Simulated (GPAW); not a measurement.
GPAW is run on BaF₂ (P1, 3 atoms in the cell), and the run fails. The aim is a self-consistent single point with DFT PBEsol, plane waves, GPAW PAW datasets PBEsol (made by gpaw-setup).

Cell that was meant: a = 4.4023 Å, b = 4.4023 Å, c = 4.4023 Å, α = 60.00°, β = 60.00°, γ = 60.00°.

Part of the input:

```python
              pbc=True)

calc = GPAW(mode=PW(900),
            xc='AM05',
            kpts={'size': (4, 4, 4), 'gamma': True},
            occupations={'name': 'methfessel-paxton', 'width': 0.02, 'order': 0},
            nbands=-8,
```

Output, abridged:

```
Input parameters:
  convergence: {bands: -6,
                forces: 0.001}
  kpts: {gamma: True,
         size: (4, 4, 4)}
  maxiter: 120
  mode: {ecut: 900.0000000000001,
         name: pw}
  nbands: -8
  occupations: {name: methfessel-paxton,
                order: 0,
                width: 0.02}
  symmetry: {symmorphic: False,
             tolerance: 0.0005}
  xc: AM05

Traceback (most recent call last):
   [... frames left out ...]
FileNotFoundError: Could not find required PAW dataset file "Ba.AM05".

You need to set the GPAW_SETUP_PATH environment variable to point to
the directories where PAW dataset and basis files are stored.  See
https://gpaw.readthedocs.io/install.html#install-paw-datasets
for details.
```

Task: From the messages shown, name the fault and mend the input.

Result: The fault is a functional for which no datasets are installed. The program looks for atomic datasets under the functional's name. To fix it, return to the functional that was meant, or generate datasets for the new one. The program stopped before any SCF iteration.

The sound input it was made from differs as follows (other fixes are possible):
```diff
-            xc='AM05',
+            xc='PBEsol',
```

With that input, the run converged in 15 iterations: free energy E − TS (from the program's reference atoms) -17.6281 eV; top of the valence band (on the code's own zero) 1.63 eV; gap on the k-point mesh 6.60 eV; largest force (vector length) 0.119 eV/Å (DFT PBEsol, plane waves, GPAW PAW datasets PBEsol (made by gpaw-setup)).

On the sound input: the starting cell comes from a database of computed structures (which also holds hypothetical and non-ambient phases and stackings), without a prior relaxation at this level. Its atoms were displaced at random from the sites of space group no. 225.
